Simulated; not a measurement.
Time series of an NVE run of WS2 (2H layers), cell W32S64, with the crystal as the starting point [in the run: it stayed crystalline; density 7.61 g/cm³, volume +2 % from the start crystal's; under uneven stress (diagonal components 0.8 GPa apart)]. All values below come from PBE + D3(BJ) (plane waves, PAW). Free energies are counted from the first row's. On the run's last frame a denser k-mesh moved the forces by 0.034 eV/Å rms, the static pressure by -0.39 GPa and the free energy by -18 meV/atom, which is about how far such values are converged.

```json
[
 {"t (fs)": "0.0", "F − F0 (eV)": "0.000", "E_kin (eV)": "10.383", "P (GPa)": "-1.89", "gap at the supercell's Γ (eV)": "0.64"},
 {"t (fs)": "24.0", "F − F0 (eV)": "-1.583", "E_kin (eV)": "11.959", "P (GPa)": "-0.11", "gap at the supercell's Γ (eV)": "0.74"},
 {"t (fs)": "48.0", "F − F0 (eV)": "-1.561", "E_kin (eV)": "11.937", "P (GPa)": "1.44", "gap at the supercell's Γ (eV)": "0.88"},
 {"t (fs)": "72.0", "F − F0 (eV)": "-1.059", "E_kin (eV)": "11.437", "P (GPa)": "-1.11", "gap at the supercell's Γ (eV)": "0.85"},
 {"t (fs)": "96.0", "F − F0 (eV)": "-0.240", "E_kin (eV)": "10.619", "P (GPa)": "-1.04", "gap at the supercell's Γ (eV)": "0.72"},
 {"t (fs)": "120.0", "F − F0 (eV)": "-0.621", "E_kin (eV)": "11.000", "P (GPa)": "1.55", "gap at the supercell's Γ (eV)": "0.79"},
 {"t (fs)": "144.0", "F − F0 (eV)": "-1.293", "E_kin (eV)": "11.671", "P (GPa)": "-0.20", "gap at the supercell's Γ (eV)": "0.80"},
 {"t (fs)": "168.0", "F − F0 (eV)": "-1.913", "E_kin (eV)": "12.290", "P (GPa)": "-1.99", "gap at the supercell's Γ (eV)": "0.91"},
 {"t (fs)": "192.0", "F − F0 (eV)": "-1.072", "E_kin (eV)": "11.451", "P (GPa)": "1.09", "gap at the supercell's Γ (eV)": "0.68"},
 {"t (fs)": "216.0", "F − F0 (eV)": "-0.918", "E_kin (eV)": "11.293", "P (GPa)": "1.04", "gap at the supercell's Γ (eV)": "0.70"},
 {"t (fs)": "240.0", "F − F0 (eV)": "0.383", "E_kin (eV)": "10.000", "P (GPa)": "-1.91", "gap at the supercell's Γ (eV)": "0.85"},
 {"t (fs)": "264.0", "F − F0 (eV)": "-2.150", "E_kin (eV)": "12.525", "P (GPa)": "-0.45", "gap at the supercell's Γ (eV)": "0.82"},
 {"t (fs)": "288.0", "F − F0 (eV)": "-0.923", "E_kin (eV)": "11.304", "P (GPa)": "2.01", "gap at the supercell's Γ (eV)": "0.79"},
 {"t (fs)": "312.0", "F − F0 (eV)": "-1.931", "E_kin (eV)": "12.306", "P (GPa)": "-1.56", "gap at the supercell's Γ (eV)": "0.80"},
 {"t (fs)": "336.0", "F − F0 (eV)": "0.028", "E_kin (eV)": "10.354", "P (GPa)": "-1.35", "gap at the supercell's Γ (eV)": "0.82"},
 {"t (fs)": "360.0", "F − F0 (eV)": "-1.548", "E_kin (eV)": "11.925", "P (GPa)": "1.63", "gap at the supercell's Γ (eV)": "0.82"},
 {"t (fs)": "384.0", "F − F0 (eV)": "-0.865", "E_kin (eV)": "11.243", "P (GPa)": "0.28", "gap at the supercell's Γ (eV)": "0.73"},
 {"t (fs)": "408.0", "F − F0 (eV)": "-0.974", "E_kin (eV)": "11.353", "P (GPa)": "-2.30", "gap at the supercell's Γ (eV)": "0.75"},
 {"t (fs)": "432.0", "F − F0 (eV)": "-1.129", "E_kin (eV)": "11.505", "P (GPa)": "0.69", "gap at the supercell's Γ (eV)": "0.83"},
 {"t (fs)": "456.0", "F − F0 (eV)": "-1.171", "E_kin (eV)": "11.550", "P (GPa)": "1.38", "gap at the supercell's Γ (eV)": "0.83"},
 {"t (fs)": "480.0", "F − F0 (eV)": "-0.483", "E_kin (eV)": "10.864", "P (GPa)": "-1.80", "gap at the supercell's Γ (eV)": "0.80"},
 {"t (fs)": "504.0", "F − F0 (eV)": "-0.797", "E_kin (eV)": "11.175", "P (GPa)": "-0.53", "gap at the supercell's Γ (eV)": "0.75"},
 {"t (fs)": "528.0", "F − F0 (eV)": "-0.985", "E_kin (eV)": "11.364", "P (GPa)": "1.78", "gap at the supercell's Γ (eV)": "0.81"},
 {"t (fs)": "552.0", "F − F0 (eV)": "-1.609", "E_kin (eV)": "11.985", "P (GPa)": "-0.95", "gap at the supercell's Γ (eV)": "0.87"},
 {"t (fs)": "576.0", "F − F0 (eV)": "-0.947", "E_kin (eV)": "11.327", "P (GPa)": "-1.57", "gap at the supercell's Γ (eV)": "0.85"},
 {"t (fs)": "600.0", "F − F0 (eV)": "-1.598", "E_kin (eV)": "11.973", "P (GPa)": "1.09", "gap at the supercell's Γ (eV)": "0.82"},
 {"t (fs)": "624.0", "F − F0 (eV)": "-0.527", "E_kin (eV)": "10.906", "P (GPa)": "0.46", "gap at the supercell's Γ (eV)": "0.79"},
 {"t (fs)": "648.0", "F − F0 (eV)": "-1.420", "E_kin (eV)": "11.798", "P (GPa)": "-1.83", "gap at the supercell's Γ (eV)": "0.81"},
 {"t (fs)": "672.0", "F − F0 (eV)": "-1.057", "E_kin (eV)": "11.436", "P (GPa)": "0.27", "gap at the supercell's Γ (eV)": "0.75"},
 {"t (fs)": "696.0", "F − F0 (eV)": "-1.114", "E_kin (eV)": "11.492", "P (GPa)": "0.80", "gap at the supercell's Γ (eV)": "0.80"},
 {"t (fs)": "720.0", "F − F0 (eV)": "-1.394", "E_kin (eV)": "11.771", "P (GPa)": "-1.17", "gap at the supercell's Γ (eV)": "0.78"},
 {"t (fs)": "744.0", "F − F0 (eV)": "-0.181", "E_kin (eV)": "10.562", "P (GPa)": "-0.38", "gap at the supercell's Γ (eV)": "0.84"},
 {"t (fs)": "768.0", "F − F0 (eV)": "-1.931", "E_kin (eV)": "12.306", "P (GPa)": "0.68", "gap at the supercell's Γ (eV)": "0.74"},
 {"t (fs)": "792.0", "F − F0 (eV)": "-0.064", "E_kin (eV)": "10.447", "P (GPa)": "-0.19", "gap at the supercell's Γ (eV)": "0.69"},
 {"t (fs)": "816.0", "F − F0 (eV)": "-1.057", "E_kin (eV)": "11.434", "P (GPa)": "-1.05", "gap at the supercell's Γ (eV)": "0.68"},
 {"t (fs)": "840.0", "F − F0 (eV)": "-1.478", "E_kin (eV)": "11.855", "P (GPa)": "0.47", "gap at the supercell's Γ (eV)": "0.81"},
 {"t (fs)": "864.0", "F − F0 (eV)": "-1.417", "E_kin (eV)": "11.796", "P (GPa)": "0.40", "gap at the supercell's Γ (eV)": "0.84"},
 {"t (fs)": "888.0", "F − F0 (eV)": "-0.441", "E_kin (eV)": "10.821", "P (GPa)": "-0.97", "gap at the supercell's Γ (eV)": "0.80"},
 {"t (fs)": "912.0", "F − F0 (eV)": "-1.198", "E_kin (eV)": "11.573", "P (GPa)": "-0.17", "gap at the supercell's Γ (eV)": "0.71"},
 {"t (fs)": "936.0", "F − F0 (eV)": "0.057", "E_kin (eV)": "10.323", "P (GPa)": "0.83", "gap at the supercell's Γ (eV)": "0.79"},
 {"t (fs)": "960.0", "F − F0 (eV)": "-2.126", "E_kin (eV)": "12.502", "P (GPa)": "-1.03", "gap at the supercell's Γ (eV)": "0.85"},
 {"t (fs)": "984.0", "F − F0 (eV)": "-0.350", "E_kin (eV)": "10.731", "P (GPa)": "-0.25", "gap at the supercell's Γ (eV)": "0.76"},
 {"t (fs)": "1008.0", "F − F0 (eV)": "-1.869", "E_kin (eV)": "12.243", "P (GPa)": "0.42", "gap at the supercell's Γ (eV)": "0.68"},
 {"t (fs)": "1032.0", "F − F0 (eV)": "-0.673", "E_kin (eV)": "11.053", "P (GPa)": "-0.35", "gap at the supercell's Γ (eV)": "0.76"},
 {"t (fs)": "1056.0", "F − F0 (eV)": "-1.376", "E_kin (eV)": "11.754", "P (GPa)": "-0.88", "gap at the supercell's Γ (eV)": "0.85"},
 {"t (fs)": "1080.0", "F − F0 (eV)": "-0.625", "E_kin (eV)": "11.005", "P (GPa)": "0.59", "gap at the supercell's Γ (eV)": "0.88"},
 {"t (fs)": "1104.0", "F − F0 (eV)": "-1.012", "E_kin (eV)": "11.387", "P (GPa)": "0.12", "gap at the supercell's Γ (eV)": "0.77"},
 {"t (fs)": "1128.0", "F − F0 (eV)": "-0.691", "E_kin (eV)": "11.071", "P (GPa)": "-1.15", "gap at the supercell's Γ (eV)": "0.73"},
 {"t (fs)": "1152.0", "F − F0 (eV)": "-1.607", "E_kin (eV)": "11.984", "P (GPa)": "0.10", "gap at the supercell's Γ (eV)": "0.81"},
 {"t (fs)": "1176.0", "F − F0 (eV)": "-1.687", "E_kin (eV)": "12.064", "P (GPa)": "0.77", "gap at the supercell's Γ (eV)": "0.85"},
 {"t (fs)": "1200.0", "F − F0 (eV)": "-0.962", "E_kin (eV)": "11.340", "P (GPa)": "-1.01", "gap at the supercell's Γ (eV)": "0.79"},
 {"t (fs)": "1224.0", "F − F0 (eV)": "-0.461", "E_kin (eV)": "10.839", "P (GPa)": "-0.73", "gap at the supercell's Γ (eV)": "0.73"},
 {"t (fs)": "1248.0", "F − F0 (eV)": "-0.773", "E_kin (eV)": "11.155", "P (GPa)": "1.06", "gap at the supercell's Γ (eV)": "0.72"},
 {"t (fs)": "1272.0", "F − F0 (eV)": "-1.417", "E_kin (eV)": "11.792", "P (GPa)": "-0.12", "gap at the supercell's Γ (eV)": "0.83"},
 {"t (fs)": "1296.0", "F − F0 (eV)": "-0.690", "E_kin (eV)": "11.071", "P (GPa)": "-1.44", "gap at the supercell's Γ (eV)": "0.78"},
 {"t (fs)": "1320.0", "F − F0 (eV)": "-1.501", "E_kin (eV)": "11.876", "P (GPa)": "0.39", "gap at the supercell's Γ (eV)": "0.79"},
 {"t (fs)": "1344.0", "F − F0 (eV)": "-0.415", "E_kin (eV)": "10.796", "P (GPa)": "0.90", "gap at the supercell's Γ (eV)": "0.86"},
 {"t (fs)": "1368.0", "F − F0 (eV)": "-1.644", "E_kin (eV)": "12.021", "P (GPa)": "-1.59", "gap at the supercell's Γ (eV)": "0.83"},
 {"t (fs)": "1392.0", "F − F0 (eV)": "-0.860", "E_kin (eV)": "11.241", "P (GPa)": "-0.40", "gap at the supercell's Γ (eV)": "0.88"},
 {"t (fs)": "1416.0", "F − F0 (eV)": "-2.226", "E_kin (eV)": "12.603", "P (GPa)": "0.90", "gap at the supercell's Γ (eV)": "0.77"},
 {"t (fs)": "1440.0", "F − F0 (eV)": "-0.300", "E_kin (eV)": "10.680", "P (GPa)": "-0.44", "gap at the supercell's Γ (eV)": "0.80"},
 {"t (fs)": "1464.0", "F − F0 (eV)": "-0.784", "E_kin (eV)": "11.161", "P (GPa)": "-1.60", "gap at the supercell's Γ (eV)": "0.83"},
 {"t (fs)": "1488.0", "F − F0 (eV)": "0.354", "E_kin (eV)": "10.028", "P (GPa)": "1.21", "gap at the supercell's Γ (eV)": "0.84"},
 {"t (fs)": "1512.0", "F − F0 (eV)": "-2.229", "E_kin (eV)": "12.603", "P (GPa)": "0.40", "gap at the supercell's Γ (eV)": "0.82"},
 {"t (fs)": "1536.0", "F − F0 (eV)": "-1.016", "E_kin (eV)": "11.398", "P (GPa)": "-1.65", "gap at the supercell's Γ (eV)": "0.83"},
 {"t (fs)": "1560.0", "F − F0 (eV)": "-2.369", "E_kin (eV)": "12.744", "P (GPa)": "-0.34", "gap at the supercell's Γ (eV)": "0.79"},
 {"t (fs)": "1584.0", "F − F0 (eV)": "0.371", "E_kin (eV)": "10.012", "P (GPa)": "1.60", "gap at the supercell's Γ (eV)": "0.86"},
 {"t (fs)": "1608.0", "F − F0 (eV)": "-1.212", "E_kin (eV)": "11.586", "P (GPa)": "-1.28", "gap at the supercell's Γ (eV)": "0.81"},
 {"t (fs)": "1632.0", "F − F0 (eV)": "-0.233", "E_kin (eV)": "10.614", "P (GPa)": "-0.98", "gap at the supercell's Γ (eV)": "0.80"},
 {"t (fs)": "1656.0", "F − F0 (eV)": "-1.866", "E_kin (eV)": "12.243", "P (GPa)": "1.25", "gap at the supercell's Γ (eV)": "0.67"},
 {"t (fs)": "1680.0", "F − F0 (eV)": "-1.115", "E_kin (eV)": "11.493", "P (GPa)": "0.04", "gap at the supercell's Γ (eV)": "0.80"}
]
```

### Question
Estimate the mean temperature and pressure of the run and judge its energy conservation.

### Answer
With 3N − 3 = 285 degrees of freedom, T = 2⟨E_kin⟩/((3N − 3)k_B) = 930 ± 1 K over all steps; mean pressure -0.17 ± 0.03 GPa; F + E_kin drifts by 0.00 meV/atom per ps, negligible against the kinetic energy of 120 meV/atom. The gap at the supercell's Γ point averages 0.79 eV.
